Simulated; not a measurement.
Consider this model of liquid or glassy (it is in mid-quench) alumina (Al28O42). The frame is taken from the quench, at a set temperature of 2175 K (mean kinetic temperature of the ramp that ends there 2366 K), run with the CHGNet potential and a short-range wall. O atoms were pushed apart under 1.9 Å during the dynamics, to hinder bonds among them. The volume is set by the preparation, not predicted. It is a model cell: composition and starting density were chosen by hand, and all elements were melted together. The stretch lasted under a few ps.

```
CELL_PARAMETERS angstrom
      9.37032     0.00000     0.00000
      0.00000     9.37032     0.00000
      0.00000     0.00000     9.37032
ATOMIC_POSITIONS crystal
  Al 0.74837 0.95888 0.84633
  Al 0.14563 0.57402 0.14917
  Al 0.55499 0.67198 0.35830
  Al 0.84080 0.17130 0.09579
  Al 0.23805 0.27499 0.00983
  Al 0.03090 0.77627 0.33118
  Al 0.80977 0.92040 0.54570
  Al 0.28805 0.78979 0.31627
  Al 0.46292 0.72331 0.04964
  Al 0.87022 0.62438 0.58905
  Al 0.34715 0.36684 0.32878
  Al 0.64582 0.68814 0.82711
  Al 0.35981 0.01270 0.80586
  Al 0.47633 0.10018 0.14190
  Al 0.49157 0.40388 0.88963
  Al 0.97579 0.73817 0.89784
  Al 0.79266 0.35325 0.76825
  Al 0.15515 0.75636 0.64295
  Al 0.01838 0.09621 0.80908
  Al 0.48504 0.91032 0.56788
  Al 0.21491 0.10992 0.55633
  Al 0.80876 0.14582 0.34324
  Al 0.11517 0.48393 0.78321
  Al 0.79915 0.84421 0.15009
  Al 0.61616 0.46901 0.56387
  Al 0.16068 0.01076 0.06802
  Al 0.54635 0.18449 0.62251
  Al 0.98872 0.32499 0.50521
  O  0.25254 0.40374 0.86858
  O  0.55545 0.08352 0.81918
  O  0.90883 0.24892 0.24851
  O  0.30818 0.70291 0.12942
  O  0.97743 0.69515 0.71842
  O  0.07659 0.90872 0.91982
  O  0.21025 0.57406 0.63528
  O  0.37073 0.18879 0.29638
  O  0.95659 0.31838 0.69700
  O  0.74009 0.53559 0.73194
  O  0.45097 0.28042 0.01927
  O  0.40267 0.07674 0.57152
  O  0.91171 0.49299 0.44190
  O  0.78524 0.76998 0.95136
  O  0.32939 0.02717 0.98747
  O  0.20175 0.11031 0.74931
  O  0.25504 0.40999 0.16490
  O  0.70180 0.82553 0.71187
  O  0.67154 0.18265 0.23888
  O  0.18590 0.62784 0.32707
  O  0.68080 0.63284 0.48661
  O  0.83753 0.00525 0.02968
  O  0.57010 0.94680 0.12353
  O  0.64682 0.01788 0.55118
  O  0.51075 0.36862 0.70184
  O  0.91228 0.00650 0.71020
  O  0.18636 0.90457 0.53194
  O  0.49240 0.60564 0.89686
  O  0.95503 0.70322 0.16386
  O  0.22478 0.28171 0.46263
  O  0.08400 0.16770 0.01339
  O  0.90742 0.78274 0.47546
  O  0.04167 0.57234 0.93153
  O  0.45647 0.83988 0.39887
  O  0.50119 0.46511 0.41090
  O  0.72555 0.31898 0.55965
  O  0.85810 0.94794 0.30691
  O  0.81256 0.23507 0.91241
  O  0.95134 0.14433 0.49233
  O  0.36228 0.84076 0.70554
  O  0.14046 0.89979 0.21827
  O  0.60007 0.69301 0.16004
```

Calculation: PBE, scalar-relativistic without spin-orbit coupling (plane waves to 420 eV, PAW). Sampling: the zone centre alone; Fermi-Dirac width 0.1 eV; no spin polarisation.

Problem. What static pressure (without the ions' kinetic part) does the frame have on this sampling and cutoff?

Solution. -1.42 GPa

Problem. List the forces that the calculation returns.

Solution. 
```json
[
 {"atom": "Al1", "Fx": "-0.03", "Fy": "2.12", "Fz": "1.17"},
 {"atom": "Al2", "Fx": "-0.14", "Fy": "0.31", "Fz": "-1.42"},
 {"atom": "Al3", "Fx": "1.32", "Fy": "-1.84", "Fz": "-2.23"},
 {"atom": "Al4", "Fx": "-1.31", "Fy": "3.09", "Fz": "-0.52"},
 {"atom": "Al5", "Fx": "2.76", "Fy": "3.08", "Fz": "0.61"},
 {"atom": "Al6", "Fx": "-2.78", "Fy": "0.70", "Fz": "-1.35"},
 {"atom": "Al7", "Fx": "1.14", "Fy": "2.71", "Fz": "0.72"},
 {"atom": "Al8", "Fx": "-0.35", "Fy": "1.43", "Fz": "-1.71"},
 {"atom": "Al9", "Fx": "1.22", "Fy": "1.60", "Fz": "-0.22"},
 {"atom": "Al10", "Fx": "-1.42", "Fy": "-1.38", "Fz": "-4.78"},
 {"atom": "Al11", "Fx": "-0.73", "Fy": "-1.09", "Fz": "1.40"},
 {"atom": "Al12", "Fx": "2.55", "Fy": "-0.56", "Fz": "-0.49"},
 {"atom": "Al13", "Fx": "1.37", "Fy": "-0.25", "Fz": "-0.55"},
 {"atom": "Al14", "Fx": "0.97", "Fy": "3.69", "Fz": "1.36"},
 {"atom": "Al15", "Fx": "-3.56", "Fy": "-0.06", "Fz": "-0.80"},
 {"atom": "Al16", "Fx": "-0.39", "Fy": "2.36", "Fz": "2.79"},
 {"atom": "Al17", "Fx": "-0.26", "Fy": "-1.66", "Fz": "-1.07"},
 {"atom": "Al18", "Fx": "1.99", "Fy": "-0.63", "Fz": "0.03"},
 {"atom": "Al19", "Fx": "2.95", "Fy": "1.88", "Fz": "3.53"},
 {"atom": "Al20", "Fx": "0.07", "Fy": "-0.12", "Fz": "1.09"},
 {"atom": "Al21", "Fx": "-0.58", "Fy": "0.33", "Fz": "-2.23"},
 {"atom": "Al22", "Fx": "0.85", "Fy": "-3.00", "Fz": "5.01"},
 {"atom": "Al23", "Fx": "1.06", "Fy": "0.32", "Fz": "-2.17"},
 {"atom": "Al24", "Fx": "-0.97", "Fy": "0.57", "Fz": "-0.82"},
 {"atom": "Al25", "Fx": "-0.47", "Fy": "-0.36", "Fz": "-1.21"},
 {"atom": "Al26", "Fx": "-1.11", "Fy": "-4.06", "Fz": "-0.12"},
 {"atom": "Al27", "Fx": "2.90", "Fy": "0.04", "Fz": "1.14"},
 {"atom": "Al28", "Fx": "0.21", "Fy": "1.21", "Fz": "-1.92"},
 {"atom": "O29", "Fx": "1.30", "Fy": "-1.93", "Fz": "1.16"},
 {"atom": "O30", "Fx": "0.15", "Fy": "-0.91", "Fz": "-1.87"},
 {"atom": "O31", "Fx": "3.91", "Fy": "2.69", "Fz": "-3.01"},
 {"atom": "O32", "Fx": "-1.23", "Fy": "0.18", "Fz": "-0.02"},
 {"atom": "O33", "Fx": "1.32", "Fy": "1.30", "Fz": "-0.19"},
 {"atom": "O34", "Fx": "-0.24", "Fy": "-1.20", "Fz": "-0.66"},
 {"atom": "O35", "Fx": "-1.39", "Fy": "0.89", "Fz": "1.27"},
 {"atom": "O36", "Fx": "2.15", "Fy": "-3.48", "Fz": "-3.92"},
 {"atom": "O37", "Fx": "4.32", "Fy": "1.77", "Fz": "1.59"},
 {"atom": "O38", "Fx": "-0.39", "Fy": "0.81", "Fz": "0.96"},
 {"atom": "O39", "Fx": "-0.15", "Fy": "-0.82", "Fz": "0.23"},
 {"atom": "O40", "Fx": "-0.93", "Fy": "1.64", "Fz": "0.48"},
 {"atom": "O41", "Fx": "1.60", "Fy": "-0.17", "Fz": "2.92"},
 {"atom": "O42", "Fx": "-0.82", "Fy": "-0.67", "Fz": "-1.13"},
 {"atom": "O43", "Fx": "0.08", "Fy": "0.66", "Fz": "2.54"},
 {"atom": "O44", "Fx": "-0.83", "Fy": "0.39", "Fz": "-0.66"},
 {"atom": "O45", "Fx": "-2.08", "Fy": "0.85", "Fz": "-0.80"},
 {"atom": "O46", "Fx": "-1.04", "Fy": "-0.53", "Fz": "-0.76"},
 {"atom": "O47", "Fx": "-3.13", "Fy": "-0.65", "Fz": "-3.03"},
 {"atom": "O48", "Fx": "-1.67", "Fy": "2.23", "Fz": "2.69"},
 {"atom": "O49", "Fx": "-0.11", "Fy": "1.23", "Fz": "1.59"},
 {"atom": "O50", "Fx": "-0.58", "Fy": "-2.57", "Fz": "-1.34"},
 {"atom": "O51", "Fx": "-0.06", "Fy": "-2.26", "Fz": "-1.35"},
 {"atom": "O52", "Fx": "0.59", "Fy": "0.33", "Fz": "-1.28"},
 {"atom": "O53", "Fx": "0.07", "Fy": "-0.26", "Fz": "0.85"},
 {"atom": "O54", "Fx": "-5.23", "Fy": "-3.31", "Fz": "-1.04"},
 {"atom": "O55", "Fx": "-1.18", "Fy": "-0.23", "Fz": "-2.31"},
 {"atom": "O56", "Fx": "0.93", "Fy": "-0.23", "Fz": "0.27"},
 {"atom": "O57", "Fx": "0.31", "Fy": "0.28", "Fz": "0.75"},
 {"atom": "O58", "Fx": "-3.10", "Fy": "0.71", "Fz": "2.36"},
 {"atom": "O59", "Fx": "-0.69", "Fy": "1.36", "Fz": "-0.66"},
 {"atom": "O60", "Fx": "1.43", "Fy": "-2.12", "Fz": "1.69"},
 {"atom": "O61", "Fx": "1.23", "Fy": "-1.40", "Fz": "2.54"},
 {"atom": "O62", "Fx": "-0.60", "Fy": "-3.02", "Fz": "-1.29"},
 {"atom": "O63", "Fx": "-2.37", "Fy": "1.29", "Fz": "-1.69"},
 {"atom": "O64", "Fx": "-1.36", "Fy": "-2.41", "Fz": "1.54"},
 {"atom": "O65", "Fx": "-1.68", "Fy": "0.28", "Fz": "-0.49"},
 {"atom": "O66", "Fx": "-0.51", "Fy": "1.32", "Fz": "-0.19"},
 {"atom": "O67", "Fx": "-0.27", "Fy": "-1.12", "Fz": "-0.84"},
 {"atom": "O68", "Fx": "1.25", "Fy": "0.17", "Fz": "1.55"},
 {"atom": "O69", "Fx": "1.88", "Fy": "0.10", "Fz": "2.26"},
 {"atom": "O70", "Fx": "1.87", "Fy": "-1.62", "Fz": "4.07"}
]
```
(forces in eV/Å)
